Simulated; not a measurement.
A run: Ag2S in the ordered cubic antifluorite structure (not the monoclinic phase stable at room temperature), with one S atom taken out of the 12-atom cell and the cell held fixed; r2SCAN (PAW, no SOC).

Input:

Input:
```yaml
crystal:
  lattice:
    - [-6.1912752818, 0, 0]
    - [0, 0, 6.1912752818]
    - [0, 6.1912752818, 0]
  atoms:
    - { symbol: S, position: [0.5025649845, 0.0030226867, 0.5055431313] }
    - { symbol: S, position: [0.5014386633, 0.5006126111, 0.0029931931] }
    - { symbol: S, position: [0.0011913659, 0.501210019, 0.5017557406] }
    - { symbol: Ag, position: [0.7517543632, 0.250009895, 0.2484353772] }
    - { symbol: Ag, position: [0.2484999658, 0.2510550026, 0.754094779] }
    - { symbol: Ag, position: [0.2508229765, 0.7478824265, 0.2494450776] }
    - { symbol: Ag, position: [0.7477780142, 0.7502992067, 0.7468707755] }
    - { symbol: Ag, position: [0.2547850988, 0.754506336, 0.7459920959] }
    - { symbol: Ag, position: [0.7499957498, 0.7485966693, 0.2524963888] }
    - { symbol: Ag, position: [0.7455380348, 0.2432238403, 0.751846405] }
    - { symbol: Ag, position: [0.2539034393, 0.250870974, 0.2490913712] }
basis: { ecutwfc: 500, ecutrho_ratio: 4, xc_grid: 4, fft_grid_basis: typed }
kpoints: { mp_grid: { grid: [4, 4, 4] } }
hamiltonian:
  xc: r2scan
  dispersion: none
  pseudopotentials: { kind: paw }
scf: { occupations: { method: fermi_dirac, width: 0.05 }, convergence: { dr2_threshold: 0.0000000011 } }
relax: { f_tol: 0.02, max_steps: 45 }
output: { forces: true, stress: true }
checkpoint: { write: state.ck, write_every: 1000 }
```

Output (explanatory and most iteration lines left out):

```
Relaxation: its limit of steps is 45 (relax.max_steps)
Pseudopotential: S, paw, valence charge 6
Pseudopotential: Ag, paw, valence charge 19
Crystal: 11 atoms, lattice volume = 237.323 Å³
Basis set: ecut = 500 eV, 6031 PW (Γ), exchange–correlation on 192×192×192 points (64 copies of the dense FFT grid, shifted against one another)
Bands: 102, of which v1, the nominal top of the filled ones, is band 85 counted from 1 (84 counted from 0)
Symmetry: 1 space group operations
Space group: P1 (ITA 1), of the structure as read, at distance tolerance 6.2e-5 Å
k-points: 36 of 64 (time reversal used)
Functional: x = r2scan, c = r2scan; τ floored in thin density (d = 2e-4 eV/Å³)
SCF iter   1: F=—  HF=-63547.815437 eV  |F-HF|=—  |Δ(HF+E_count)|=         —  Δρ=1.02e-2  dr2=2.38e-1  dr2_τ=2.36e-2  ethr=1.77e-3  ⟨swp⟩=6.0  Hψ=12906  notcnv=0  defer=6
SCF iter   2: F=—  HF=-63547.901343 eV  |F-HF|=—  |Δ(HF+E_count)|=   8.59e-2  Δρ=1.33e-2  dr2=3.92e-1  dr2_τ=1.94e-2  ethr=1.40e-4  ⟨swp⟩=3.0  Hψ=7787  notcnv=0  defer=345
SCF 1 converged in 10 iterations: F = -63547.788768 eV  dr2 = 9.37e-10
relax step   1: F+E_penalty+E_count = -63547.78876821 eV  Δ(F+E_penalty+E_count) = +0.000e0 eV  max|allowed force component| = 4.047e-1 eV/Å  Δτ_max = 0.0000 Å  (10 SCF iters, accepted)
Crystal: 11 atoms, lattice volume = 237.323 Å³
SCF iter   1: F=—  HF=-63545.663207 eV  |F-HF|=—  |Δ(HF+E_count)|=         —  Δρ=1.50e-2  dr2=7.36e-1  dr2_τ=3.74e1  ethr=3.99e-4  ⟨swp⟩=1.2  Hψ=15806  notcnv=0  defer=271
SCF iter   2: F=—  HF=-63548.930958 eV  |F-HF|=—  |Δ(HF+E_count)|=    3.27e0  Δρ=1.64e-2  dr2=2.04e0  dr2_τ=3.22e-2  ethr=3.99e-4  ⟨swp⟩=4.0  Hψ=8746  notcnv=0  defer=271  recentre
SCF 2 converged in 11 iterations: F = -63548.357147 eV  dr2 = 3.37e-10
relax step   2: F+E_penalty+E_count = -63548.35714657 eV  Δ(F+E_penalty+E_count) = -5.684e-1 eV  max|allowed force component| = 1.301e-1 eV/Å  Δτ_max = 0.1967 Å  (11 SCF iters, accepted)
Crystal: 11 atoms, lattice volume = 237.323 Å³
SCF iter   1: F=—  HF=-63545.947798 eV  |F-HF|=—  |Δ(HF+E_count)|=         —  Δρ=9.06e-3  dr2=1.14e-1  dr2_τ=1.35e1  ethr=1.71e-3  ⟨swp⟩=4.5  Hψ=10011  notcnv=0  defer=273
SCF iter   2: F=—  HF=-63548.391302 eV  |F-HF|=—  |Δ(HF+E_count)|=    2.44e0  Δρ=3.03e-3  dr2=1.34e-2  dr2_τ=3.73e-3  ethr=6.70e-5  ⟨swp⟩=3.0  Hψ=7838  notcnv=0  defer=345
SCF 3 converged in 12 iterations: F = -63548.395845 eV  dr2 = 1.91e-10
relax step   3: F+E_penalty+E_count = -63548.39584452 eV  Δ(F+E_penalty+E_count) = -3.870e-2 eV  max|allowed force component| = 1.022e-1 eV/Å  Δτ_max = 0.2000 Å  (12 SCF iters, accepted)
Crystal: 11 atoms, lattice volume = 237.323 Å³
SCF iter   1: F=—  HF=-63544.784552 eV  |F-HF|=—  |Δ(HF+E_count)|=         —  Δρ=9.75e-3  dr2=9.52e-2  dr2_τ=1.65e1  ethr=7.94e-4  ⟨swp⟩=4.8  Hψ=10542  notcnv=0  defer=319
SCF iter   2: F=—  HF=-63548.438141 eV  |F-HF|=—  |Δ(HF+E_count)|=    3.65e0  Δρ=4.15e-3  dr2=2.36e-2  dr2_τ=4.37e-3  ethr=5.60e-5  ⟨swp⟩=3.0  Hψ=7827  notcnv=0  defer=351
SCF 4 converged in 12 iterations: F = -63548.442014 eV  dr2 = 6.77e-10
relax step   4: F+E_penalty+E_count = -63548.44201407 eV  Δ(F+E_penalty+E_count) = -4.617e-2 eV  max|allowed force component| = 9.914e-2 eV/Å  Δτ_max = 0.1635 Å  (12 SCF iters, accepted)
Crystal: 11 atoms, lattice volume = 237.323 Å³
SCF iter   1: F=—  HF=-63545.147607 eV  |F-HF|=—  |Δ(HF+E_count)|=         —  Δρ=1.17e-2  dr2=1.75e-1  dr2_τ=2.62e1  ethr=8.60e-4  ⟨swp⟩=6.1  Hψ=11584  notcnv=0  defer=293
SCF iter   2: F=—  HF=-63548.561186 eV  |F-HF|=—  |Δ(HF+E_count)|=    3.41e0  Δρ=4.87e-3  dr2=3.16e-2  dr2_τ=7.90e-3  ethr=1.03e-4  ⟨swp⟩=3.0  Hψ=7820  notcnv=0  defer=354
SCF 5 converged in 12 iterations: F = -63548.566174 eV  dr2 = 5.28e-10
relax step   5: F+E_penalty+E_count = -63548.56617366 eV  Δ(F+E_penalty+E_count) = -1.242e-1 eV  max|allowed force component| = 1.903e-1 eV/Å  Δτ_max = 0.2000 Å  (12 SCF iters, accepted)
Crystal: 11 atoms, lattice volume = 237.323 Å³
[...]
Free energy (F): -63549.468926 eV
Internal energy: -63549.468788 eV  (E = F + TS)
E sigma→0 (E₀):  -63549.468857 eV
Entropy (-TS):   -0.000139 eV (-0.013 meV/atom)
Fermi energy:    10.329150 eV
--- Forces (eV/Å), atoms counted from 1 ---
  atom   1  S     -0.00332722     0.00170491     0.00065694
  atom   2  S      0.00311102     0.00417096    -0.00380696
  atom   3  S      0.00419150     0.00221317    -0.00236891
  atom   4  Ag    -0.00081270    -0.00182624     0.00093590
  atom   5  Ag     0.00129161     0.00045616     0.00113332
  atom   6  Ag     0.00040064     0.00075736    -0.00276959
  atom   7  Ag     0.00273584    -0.00325009     0.00004552
  atom   8  Ag    -0.00205699    -0.00352825     0.00780835
  atom   9  Ag    -0.00133376    -0.00065504    -0.00064495
  atom  10  Ag    -0.00478388    -0.00421276    -0.00147208
  atom  11  Ag     0.00057973     0.00417301     0.00048208
--- Stress (GPa, compression-positive) ---
       -2.825285       0.006684       0.417041
        0.006684      -3.067368      -0.087536
        0.417041      -0.087536      -2.934984
  P = ⅓ Tr σ = -2.9425 GPa (-29.425 kbar)
--- Relaxed structure (17 steps of the walk, 17 accepted, 0 SCFs on fresh bases) ---
  atoms:
    - { symbol: S, position: [0.5038258757300181, 0.023758289947090856, 0.5547506384295402] }
    - { symbol: S, position: [0.49849611511529435, 0.42399998390831967, 0.04564651747640485] }
    - { symbol: S, position: [0.05473248810245872, 0.5813168833850371, 0.5270111674962963] }
    - { symbol: Ag, position: [0.8328622649537262, 0.20804554068742528, 0.06136738086103535] }
    - { symbol: Ag, position: [0.24598060996102794, 0.10290805755734715, 0.901465686595167] }
    - { symbol: Ag, position: [0.024958144035527177, 0.8314454633179891, 0.21327863907755318] }
    - { symbol: Ag, position: [0.8852528948209164, 0.8567501068265286, 0.7810399657532667] }
    - { symbol: Ag, position: [0.43171203497099964, 0.6866534073307659, 0.7626015269938315] }
    - { symbol: Ag, position: [0.5191633506543545, 0.7519156373528726, 0.2641743710051584] }
    - { symbol: Ag, position: [0.7966848782657799, 0.29024614039618285, 0.5628216580598402] }
    - { symbol: Ag, position: [0.21460399948989697, 0.24425015649044102, 0.3344067834519067] }
```

The supercell is small and neutral, with no finite-size correction: defects see their images. Atoms move by up to 1.5 Å, so the whole cell leaves the antifluorite arrangement, and the energy gained isn't the relaxation around an isolated vacancy.
